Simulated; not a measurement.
Cost and result by functional for the surface energy of the (11-21) surface of Ti3Al in its 1x1 cell (cut with top plane Al + 3 Ti, bottom plane Al + 3 Ti), outermost plane spacing 1.22 Å in the ideal cut, in the program (plane waves, PAW). Single points on the PBE structure, on one kind of machine; costs are rough ratios of the slab run's core time (references not counted) to the cheapest single point. r2SCAN's cost holds its higher cutoff (500 against 420 eV). Differences are taken against r2SCAN for comparison alone: no measured value is at hand, so the table doesn't rank accuracy.

Model: 36-atom slab, Al9Ti27, 9.8 Å thick at the start (thin: gaps and levels are the slab's own), 5x5x1 mesh, Fermi-Dirac 0.1 eV, dipole correction, all atoms relaxed; start symmetry kept, larger cells not searched; no spin, no spin-orbit, no U. These notes are the PBE run's.

| functional | relative cost | surface energy (J/m²) | less r2SCAN (J/m²) |
|---|---|---|---|
| LDA | 1 | 2.42 | 0.06 |
| RPBE | 1 | 2.03 | -0.33 |
| PBEsol | 1 | 2.36 | 0.00 |
| r2SCAN | 2 | 2.36 | 0.00 |
| PBE (the relaxed run's value) | – | 2.17 | -0.19 |

The values span 0.39 J/m², while the single points' costs differ by a factor of roughly 2. Differences are of unrounded values.

The program is a first-principles code.
